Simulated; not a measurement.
CaWO4, pressure series

Start from CaWO4 (space group I4_1/a, No. 88; a = 5.223 Å, c = 11.252 Å).

Cell and atoms are relaxed at each pressure.

The values are results of PBEsol/PAW, no spin-orbit coupling, not measurements.

Computed cases, in order: pressure −2 GPa; pressure −1 GPa; 0 GPa (base); pressure 0.9 GPa; pressure 2.1 GPa; pressure 4.5 GPa; pressure 9 GPa; pressure 15 GPa; pressure 22.5 GPa; pressure 30 GPa.

Task: Between which two neighbouring cases does the gap turn between direct and indirect?

Result: Between pressure 4.5 GPa (4.06 eV, direct at Γ) and pressure 9 GPa (4.04 eV, indirect, M → Γ). The whole series: pressure −2 GPa: 4.11 eV, direct at Γ; pressure −1 GPa: 4.10 eV, direct at Γ; 0 GPa (base): 4.09 eV, direct at Γ; pressure 0.9 GPa: 4.09 eV, direct at Γ; pressure 2.1 GPa: 4.08 eV, direct at Γ; pressure 4.5 GPa: 4.06 eV, direct at Γ; pressure 9 GPa: 4.04 eV, indirect, M → Γ; pressure 15 GPa: 3.99 eV, indirect, M → Γ; pressure 22.5 GPa: 3.91 eV, indirect, M → R; pressure 30 GPa: 3.78 eV, indirect, M–S (67 % along) → R.

Spin-orbit coupling, missing from the scalar runs, can matter with W. Load acts through the strain it causes; cell and atoms are relaxed under it. Whether these cells are dynamically stable was not tested. Competing high-pressure phases were not computed.
